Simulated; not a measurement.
A calculation on HgI₂ (P4₂/nmc, No. 137, 24 atoms in the cell; start mp-568742) returned lattice constant a 8.658 Å, lattice parameter c 11.914 Å, equilibrium volume per atom 37.21 Å³/atom.

Question: Which level of theory produced these numbers?
A. LDA
B. r²SCAN
C. PBEsol
D. PBE

Answer: A, LDA

The others give: r²SCAN 8.996 Å, 12.806 Å, 43.18 Å³/atom; PBEsol 8.842 Å, 12.366 Å, 40.28 Å³/atom; PBE 9.141 Å, 14.041 Å, 48.89 Å³/atom.

Unless a cell is named, each level is at its own relaxed cell (LDA 37.21, PBE 48.89, PBEsol 40.28, r²SCAN 43.18 Å³/atom).

Caveats: the relaxation could not lower the start's symmetry, so the cell can be a saddle point above a distorted one (r²SCAN, PBEsol, PBE, LDA). The program's density-functional and Hartree–Fock values are scalar-relativistic unless marked +SOC, with PAW data made under PBE.

A start named mp-… is a Materials Project structure, which need not be a measured phase.
